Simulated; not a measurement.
Consider KCl in the rock salt structure (space group Fm-3m, No. 225).

```
KCl
1.0
    0.00000     3.19072     3.19072
    3.19072     0.00000     3.19072
    3.19072     3.19072     0.00000
K Cl
1 1
Cartesian
  0.00000   0.00000   0.00000
  3.19072   3.19072   3.19072
```

Cartesian axes are those of the cell as printed.

Method: plane-wave PAW DFT at the PBE level (unnamed code 420 eV), scalar-relativistic without spin-orbit coupling.

Strains are applied to the cell and any free atomic positions relax; under biaxial strain the out-of-plane vector relaxes too.

One change was made to it. Results:

The band gap drops by 0.17 eV (5.05 eV → 4.88 eV); the electron mass changes from 0.45 mₑ (at Γ) to 0.48 mₑ out of plane, 0.45 mₑ in plane (at Γ); the pressure (mean of the normal stresses, compression positive) goes from zero to -6.4 kbar.

Problem. Which of these changes matches the shifts?
A) biaxial strain +0.50 %, plane normal [001], relaxed out of plane
B) biaxial strain +3.00 %, plane normal [001], relaxed out of plane
C) biaxial strain −1.00 %, plane normal [001], relaxed out of plane

Solution. B, biaxial strain +3.00 %, plane normal [001], relaxed out of plane. For comparison, the band gap in the other runs: biaxial strain −1.00 %, plane normal [001], relaxed out of plane gives 5.10 eV; biaxial strain +0.50 %, plane normal [001], relaxed out of plane gives 5.02 eV.

Effective masses come from finite differences of ±0.01 Å⁻¹. No phonon test of stability was made.
